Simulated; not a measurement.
Pb2SeS (R-3m, No. 166, 4 atoms in the cell; start mp-1219926) was calculated with dielectric-dependent PBEsol hybrid (plane waves, PAW).

Settings: plane-wave cutoff 460 eV, 8×8×8 k mesh, Fermi–Dirac smearing 0.01 eV, exact-exchange fraction 0.045 as found, scalar-relativistic PAW data made under PBE.

Cell (relaxed with PBEsol):

```xyz
4
Lattice="2.1223 1.2253 6.9298 -2.1223 1.2253 6.9298 0.0000 -2.4506 6.9298" Properties=species:S:1:pos:R:3 pbc="T T T"
Pb     0.0000     0.0000    15.6595
Pb     0.0000     0.0000     5.1298
Se     0.0000     0.0000     0.0000
S      0.0000     0.0000    10.3946
```

Task: Predict the band gap.

Result: 
* **band gap**: 0.34 eV (on the SCF k mesh)

Spin–orbit coupling is not included; with these elements it can move the gap by several tenths of an eV or more.

Computed values are for the static lattice.

Cost on a shared machine: about 9 core-minutes (a rough figure).

A start named mp-… is a Materials Project structure, which need not be a measured phase.
